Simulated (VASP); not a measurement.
## CsCl: shear stress against shear

CsCl (CsCl type, Pm-3m, 33.785 Å³/atom and stress up to 0.02 GPa in the relaxed cell, cube axes along x, y and z) under an engineering shear γ in the xy plane. PBEsol in VASP (plane waves, PAW), 480 eV, 8×8×8 Γ-centred mesh, Gaussian smearing 0.05 eV; ions are relaxed, or left where forces stay under 0.02 eV/Å, within the symmetry of each cell. Stress is positive for a compressed cell.

Here s stands for strain and y for shear stress.

| strain (%) | shear stress (GPa) |
|---|---|
| 0.00 | 0.00 |
| 0.50 | -0.05 |
| 1.00 | -0.09 |
| 1.50 | -0.14 |
| 3.00 | ? |

Taking a straight line for y over the 4 complete rows: Means: s 0.75000, y -0.070. About the means, the sum of products is -0.11500 and the sum of squares of s is 1.2500; the slope is their ratio. Least squares gives y = -0.001 - 0.0920·s. Residuals (row less fit): 0.001, -0.003, 0.003, -0.001; standard error 0.003 (degrees of freedom: 2). The slope gives the elastic constant C44 = 9.2 ± 0.3 GPa (± standard error of the fit, set here by the rounding of the stresses).

What does the fit predict for y at s = 3.00, and how far is the calculated value from it?

y = -0.001 - 0.0920 × 3.0 = -0.277 GPa. The calculation gives -0.27 GPa, 0.007 GPa above the prediction (2.6 % of the range of y in the table). The row lies outside the fitted rows, so this is an extrapolation. This difference and the scatter of the fitted rows both come from rounding the stresses to 0.01 GPa; they are no sign of a departure from the straight line.

Rows are the converged runs of the series near zero and its far end, less any whose ions stayed unrelaxed beside relaxed ones; series whose fitted rows scatter by over a few per cent of the range, as at a crossing or softening among them, aren't shown in this form. Most that stay on the fit to the last digits aren't either.
